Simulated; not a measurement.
## CsBr under a change: 7 layers

Start from CsBr in the CsCl type structure (space group Pm-3m, No. 221; a = 4.389 Å). Axes: x, y, z lie along the cube axes.

Now apply this change: a free-standing slab of 7 layers (14 atoms, 2 a layer) is cut normal to [110], with 15 Å of vacuum and the in-plane cell held at bulk.

Level of theory: Kohn–Sham DFT with the PBE functional, run with PAW and 420 eV plane waves, no spin-orbit coupling. k-mesh 8×6×1 (Γ-centred); smearing 0.05 eV (Fermi–Dirac), for the changed cell.

```json
[
 {"quantity": "layer's space group (with vacuum)", "base": "–", "changed": "Pmmm (No. 47)", "shift": "–"},
 {"quantity": "shortest interatomic distance", "base": "3.801 Å", "changed": "3.731 Å", "shift": "-0.070 Å"},
 {"quantity": "band gap", "base": "4.26 eV", "changed": "3.83 eV", "shift": "-0.421 eV"},
 {"quantity": "gap character", "base": "–", "changed": "direct at Γ", "shift": "–"},
 {"quantity": "valence-band top at Γ (three highest levels, from the VBM)", "base": "–", "changed": "0.00, 0.00, -0.32 eV", "shift": "–"},
 {"quantity": "excess energy per area of both faces (slab less bulk energy over the cell's area: twice a surface energy)", "base": "–", "changed": "0.25 J/m²", "shift": "–"},
 {"quantity": "thickness between the outermost nuclei", "base": "–", "changed": "18.55 Å", "shift": "–"},
 {"quantity": "change of the spacing d12 from its bulk value of 3.103 Å", "base": "–", "changed": "-2.2 %", "shift": "–"},
 {"quantity": "change of the spacing d23 from its bulk value of 3.103 Å", "base": "–", "changed": "+0.5 %", "shift": "–"}
]
```

Final structure:

```yaml
crystal:
  lattice:
    - [4.38897, 0.00000, 0.00000]
    - [0.00000, 6.20695, 0.00000]
    - [0.00000, 0.00000, 33.62084]
  atoms:
    - { symbol: Cs, position: [0.00000, 0.25000, 0.22515] }
    - { symbol: Br, position: [0.50000, 0.75000, 0.22418] }
    - { symbol: Cs, position: [0.00000, 0.75000, 0.31490] }
    - { symbol: Br, position: [0.50000, 0.25000, 0.31491] }
    - { symbol: Cs, position: [0.00000, 0.25000, 0.40777] }
    - { symbol: Br, position: [0.50000, 0.75000, 0.40765] }
    - { symbol: Cs, position: [0.00000, 0.75000, 0.50000] }
    - { symbol: Br, position: [0.50000, 0.25000, 0.50000] }
    - { symbol: Cs, position: [0.00000, 0.25000, 0.59223] }
    - { symbol: Br, position: [0.50000, 0.75000, 0.59235] }
    - { symbol: Cs, position: [0.00000, 0.75000, 0.68510] }
    - { symbol: Br, position: [0.50000, 0.25000, 0.68509] }
    - { symbol: Cs, position: [0.00000, 0.25000, 0.77485] }
    - { symbol: Br, position: [0.50000, 0.75000, 0.77582] }
```

The excess energy carries the mismatch between the slab's and the bulk's meshes. Stability against distortions was not tested. k-point labels follow each cell's own Brillouin zone.
